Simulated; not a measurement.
Density of states of W₂C (P-3m1, 3 atoms in the cell).

```
W2C
1.0
    3.07005     0.00000     0.00000
   -1.53503     2.65874     0.00000
    0.00000     0.00000     4.67843
W C
2 1
Direct
  0.33333   0.66667   0.74633
  0.66667   0.33333   0.25367
  0.00000   0.00000   0.00000
```

Method: PBE (plane waves, PAW).

SCF settings: kpoints.mp_grid.grid = 8 8 5; hamiltonian.xc = pbe; hamiltonian.pseudopotentials = {kind: paw} (the program's default PAW files); scf.occupations.method = gaussian; scf.occupations.width = 0.1 eV. Keys of the DOS step: output.dos.nscf_kmesh.grid = 16 16 10.

The starting cell comes from a database of computed structures (which also holds hypothetical and non-ambient phases and stackings), without a prior relaxation at this level. Spin-orbit coupling is off. Spin polarisation is off.

Total DOS (both spins), as means of the tabulated values in each energy bin; the zero is the program's Fermi level or highest filled level, and the curve is cut to this window:

(E (eV), states/eV/cell): (-7.80, 2.02); (-7.40, 1.08); (-7.00, 0.65); (-6.60, 1.71); (-6.20, 2.19); (-5.80, 3.94); (-5.40, 1.57); (-5.00, 0.41); (-4.60, 0.78); (-4.20, 1.47); (-3.80, 2.83); (-3.40, 2.65); (-3.00, 2.14); (-2.60, 2.26); (-2.20, 1.99); (-1.80, 0.92); (-1.40, 1.05); (-1.00, 1.07); (-0.60, 1.13); (-0.20, 1.20); (0.20, 1.88); (0.60, 2.19); (1.00, 2.17)

Around zero the curve holds about 1.4 states/eV/cell.

Keys are those of the program.
